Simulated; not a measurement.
**hcp Ti (1 0 0) on germanium (0 0 1), 2 O added to 5 surface sites at each interface (film strained to the substrate, faces as cut)**

A periodic stack without vacuum, hcp Ti (1 0 0) on germanium (0 0 1), 2 O added to 5 surface sites at each interface (film strained to the substrate, faces as cut): substrate slab Ge60, film Ti48O4, surface cells [[0, -1], [5, 1]] and [[2, 0], [3, 3]], film strained by -2.0 and +3.2 %, faces Ge/Ge and Ti/Ti as cut (like faces can put a slab off its formula).

The start was prepared with a machine-learned potential, and the result is one local minimum, with the in-plane cell held and forces under 0.04 eV/Å; the film can end far from its bulk form.

Level of theory: PBE (plane waves to 420 eV, PAW). Spin–orbit coupling is left out; the runs are not spin-polarised; PBE gaps are too small against experiment. Its k-point mesh 5×2×1, Fermi–Dirac width 0.05 eV.

interface area: 82.9 Å²
period: 26.67 Å
gaps between the outermost planes at the two interfaces: -2.10 and -0.71 Å
Ge–Ti contacts across the interfaces within 1.22 times the sum of covalent radii: 87, mean 2.81 Å

```yaml
crystal:
  lattice:
    - [5.76000, 0.00000, -0.00647]
    - [8.63992, 14.40010, -0.04608]
    - [2.10949, 0.67932, 26.67080]
  atoms:
    - { symbol: Ge, position: [0.03792, 0.99718, 0.04431] }
    - { symbol: Ge, position: [0.20854, 0.19756, 0.03278] }
    - { symbol: Ge, position: [0.25411, 0.45752, 0.02121] }
    - { symbol: Ge, position: [0.57057, 0.61779, 0.06762] }
    - { symbol: Ge, position: [0.62877, 0.85594, 0.01642] }
    - { symbol: Ge, position: [0.09790, 0.11778, 0.96949] }
    - { symbol: Ge, position: [0.44771, 0.25587, 0.96974] }
    - { symbol: Ge, position: [0.62188, 0.50624, 0.00414] }
    - { symbol: Ge, position: [0.68431, 0.69355, 0.99359] }
    - { symbol: Ge, position: [0.11049, 0.85125, 0.00345] }
    - { symbol: Ge, position: [0.47932, 0.99787, 0.15310] }
    - { symbol: Ge, position: [0.67653, 0.20078, 0.14134] }
    - { symbol: Ge, position: [0.87415, 0.39178, 0.14593] }
    - { symbol: Ge, position: [0.08435, 0.60104, 0.15632] }
    - { symbol: Ge, position: [0.27129, 0.79366, 0.15099] }
    - { symbol: Ge, position: [0.58191, 0.09596, 0.09222] }
    - { symbol: Ge, position: [0.74508, 0.31463, 0.08168] }
    - { symbol: Ge, position: [0.00296, 0.50221, 0.10475] }
    - { symbol: Ge, position: [0.08558, 0.72241, 0.09723] }
    - { symbol: Ge, position: [0.40675, 0.89635, 0.10188] }
    - { symbol: Ge, position: [0.93313, 0.99773, 0.25900] }
    - { symbol: Ge, position: [0.13959, 0.19334, 0.25771] }
    - { symbol: Ge, position: [0.34703, 0.38717, 0.25637] }
    - { symbol: Ge, position: [0.54701, 0.58872, 0.25903] }
    - { symbol: Ge, position: [0.74096, 0.79447, 0.25852] }
    - { symbol: Ge, position: [0.04579, 0.09909, 0.20212] }
    - { symbol: Ge, position: [0.26313, 0.29051, 0.19999] }
    - { symbol: Ge, position: [0.47319, 0.48967, 0.20502] }
    - { symbol: Ge, position: [0.65544, 0.69328, 0.20687] }
    - { symbol: Ge, position: [0.86697, 0.89609, 0.20612] }
    - { symbol: Ge, position: [0.38931, 0.99386, 0.36797] }
    - { symbol: Ge, position: [0.61092, 0.18690, 0.37094] }
    - { symbol: Ge, position: [0.81479, 0.38374, 0.36813] }
    - { symbol: Ge, position: [0.01541, 0.58340, 0.36123] }
    - { symbol: Ge, position: [0.21836, 0.79078, 0.36405] }
    - { symbol: Ge, position: [0.51803, 0.09343, 0.31421] }
    - { symbol: Ge, position: [0.72267, 0.28809, 0.31343] }
    - { symbol: Ge, position: [0.93078, 0.48361, 0.31092] }
    - { symbol: Ge, position: [0.13176, 0.68978, 0.31167] }
    - { symbol: Ge, position: [0.32471, 0.89560, 0.31116] }
    - { symbol: Ge, position: [0.82225, 0.99025, 0.47960] }
    - { symbol: Ge, position: [0.09311, 0.17782, 0.49022] }
    - { symbol: Ge, position: [0.28425, 0.37848, 0.47597] }
    - { symbol: Ge, position: [0.44709, 0.59171, 0.46581] }
    - { symbol: Ge, position: [0.73427, 0.77784, 0.46791] }
    - { symbol: Ge, position: [0.98646, 0.08647, 0.42933] }
    - { symbol: Ge, position: [0.18672, 0.27920, 0.42566] }
    - { symbol: Ge, position: [0.38027, 0.48413, 0.41788] }
    - { symbol: Ge, position: [0.61613, 0.68388, 0.41587] }
    - { symbol: Ge, position: [0.79547, 0.89246, 0.41574] }
    - { symbol: Ge, position: [0.22354, 0.02457, 0.58616] }
    - { symbol: Ge, position: [0.42630, 0.24218, 0.64111] }
    - { symbol: Ge, position: [0.63653, 0.39858, 0.59363] }
    - { symbol: Ge, position: [0.74277, 0.60104, 0.56246] }
    - { symbol: Ge, position: [0.14569, 0.72023, 0.52565] }
    - { symbol: Ge, position: [0.48205, 0.13208, 0.55752] }
    - { symbol: Ge, position: [0.61070, 0.26106, 0.53808] }
    - { symbol: Ge, position: [0.80830, 0.46439, 0.51523] }
    - { symbol: Ge, position: [0.21674, 0.56630, 0.57938] }
    - { symbol: Ge, position: [0.26298, 0.85492, 0.50693] }
    - { symbol: Ti, position: [0.10030, 0.42378, 0.59228] }
    - { symbol: Ti, position: [0.96949, 0.22158, 0.61184] }
    - { symbol: Ti, position: [0.51187, 0.55232, 0.65232] }
    - { symbol: Ti, position: [0.85174, 0.61946, 0.65517] }
    - { symbol: Ti, position: [0.64628, 0.85617, 0.56244] }
    - { symbol: Ti, position: [0.90827, 0.95856, 0.57912] }
    - { symbol: Ti, position: [0.90055, 0.36154, 0.67895] }
    - { symbol: Ti, position: [0.33524, 0.41733, 0.68023] }
    - { symbol: Ti, position: [0.04234, 0.73372, 0.64414] }
    - { symbol: Ti, position: [0.37662, 0.76654, 0.59306] }
    - { symbol: Ti, position: [0.90209, 0.07031, 0.67056] }
    - { symbol: Ti, position: [0.43028, 0.06924, 0.65300] }
    - { symbol: Ti, position: [0.25835, 0.19124, 0.72822] }
    - { symbol: Ti, position: [0.71427, 0.23487, 0.72065] }
    - { symbol: Ti, position: [0.17488, 0.59610, 0.74066] }
    - { symbol: Ti, position: [0.80462, 0.52031, 0.73973] }
    - { symbol: Ti, position: [0.44965, 0.88645, 0.66124] }
    - { symbol: Ti, position: [0.94755, 0.90160, 0.67527] }
    - { symbol: Ti, position: [0.58307, 0.40274, 0.77091] }
    - { symbol: Ti, position: [0.18531, 0.34921, 0.78022] }
    - { symbol: Ti, position: [0.80370, 0.81364, 0.74142] }
    - { symbol: Ti, position: [0.38938, 0.71486, 0.72120] }
    - { symbol: Ti, position: [0.66551, 0.00796, 0.76091] }
    - { symbol: Ti, position: [0.12727, 0.05183, 0.76663] }
    - { symbol: Ti, position: [0.95797, 0.22076, 0.81520] }
    - { symbol: Ti, position: [0.53124, 0.17197, 0.81334] }
    - { symbol: Ti, position: [0.06991, 0.51302, 0.83907] }
    - { symbol: Ti, position: [0.49173, 0.56608, 0.82449] }
    - { symbol: Ti, position: [0.22608, 0.87644, 0.76374] }
    - { symbol: Ti, position: [0.57034, 0.88557, 0.83839] }
    - { symbol: Ti, position: [0.46725, 0.33064, 0.87159] }
    - { symbol: Ti, position: [0.84721, 0.39431, 0.86315] }
    - { symbol: Ti, position: [0.68463, 0.69697, 0.80613] }
    - { symbol: Ti, position: [0.12657, 0.75009, 0.81809] }
    - { symbol: Ti, position: [0.40959, 0.05692, 0.87768] }
    - { symbol: Ti, position: [0.96410, 0.96906, 0.85017] }
    - { symbol: Ti, position: [0.79934, 0.13920, 0.89734] }
    - { symbol: Ti, position: [0.18508, 0.22961, 0.90318] }
    - { symbol: Ti, position: [0.59135, 0.60943, 0.91141] }
    - { symbol: Ti, position: [0.37383, 0.50353, 0.92858] }
    - { symbol: Ti, position: [0.80199, 0.88630, 0.92696] }
    - { symbol: Ti, position: [0.32475, 0.78462, 0.90458] }
    - { symbol: Ti, position: [0.04319, 0.43042, 0.94380] }
    - { symbol: Ti, position: [0.74782, 0.32617, 0.97858] }
    - { symbol: Ti, position: [0.17011, 0.68703, 0.99623] }
    - { symbol: Ti, position: [0.92381, 0.69485, 0.90174] }
    - { symbol: Ti, position: [0.25577, 0.94876, 0.94198] }
    - { symbol: Ti, position: [0.65195, 0.05753, 0.97693] }
    - { symbol: O, position: [0.68610, 0.76499, 0.62191] }
    - { symbol: O, position: [0.92866, 0.48016, 0.66621] }
    - { symbol: O, position: [0.99620, 0.55639, 0.91046] }
    - { symbol: O, position: [0.58720, 0.82913, 0.90887] }
```
